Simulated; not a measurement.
## Response to strain in MgI2

Consider MgI2 in the CdI2 type structure (space group P-3m1, No. 164; layered, stacked along the Cartesian z axis).

```
MgI2
1.0
    4.12435     0.00000     0.00000
   -2.06218     3.57179     0.00000
    0.00000     0.00000     6.83112
Mg I
1 2
Direct
  0.00000   0.00000   0.00000
  0.33333   0.66667   0.24552
  0.66667   0.33333   0.75448
```

Cartesian axes are those of the cell as printed.

Strains are applied to the cell and any free atomic positions relax.

Computed with Kohn–Sham DFT with the PBE-D3(BJ) functional, run with PAW and 420 eV plane waves, scalar-relativistic without spin-orbit coupling.

Notes on the quantities. energy relative to the base: free energy F; pressure: mean of the normal stresses, compression positive.

```tsv
change	energy relative to the base	pressure	width of the top valence band	band gap
base	0 meV/atom	0.00 GPa	1.30 eV	3.52 eV
uniaxial strain ε_zz = −3.00 %	+2.4 meV/atom	0.44 GPa	1.57 eV	3.37 eV
uniaxial strain ε_zz = −2.50 %	+1.6 meV/atom	0.35 GPa	1.52 eV	3.40 eV
uniaxial strain ε_zz = −1.50 %	+0.6 meV/atom	0.19 GPa	1.43 eV	3.45 eV
uniaxial strain ε_zz = −1.00 %	+0.2 meV/atom	0.13 GPa	1.39 eV	3.47 eV
uniaxial strain ε_zz = −0.50 %	+0.1 meV/atom	0.06 GPa	1.34 eV	3.50 eV
uniaxial strain ε_zz = +0.50 %	+0.1 meV/atom	-0.06 GPa	1.26 eV	3.55 eV
uniaxial strain ε_zz = +1.00 %	+0.2 meV/atom	-0.11 GPa	1.23 eV	3.56 eV
uniaxial strain ε_zz = +1.50 %	+0.5 meV/atom	-0.16 GPa	1.22 eV	3.56 eV
uniaxial strain ε_zz = +3.00 %	+1.8 meV/atom	-0.27 GPa	1.18 eV	3.56 eV
```

Spin-orbit coupling, missing from the scalar runs, can matter with I. No phonon test of stability was made.
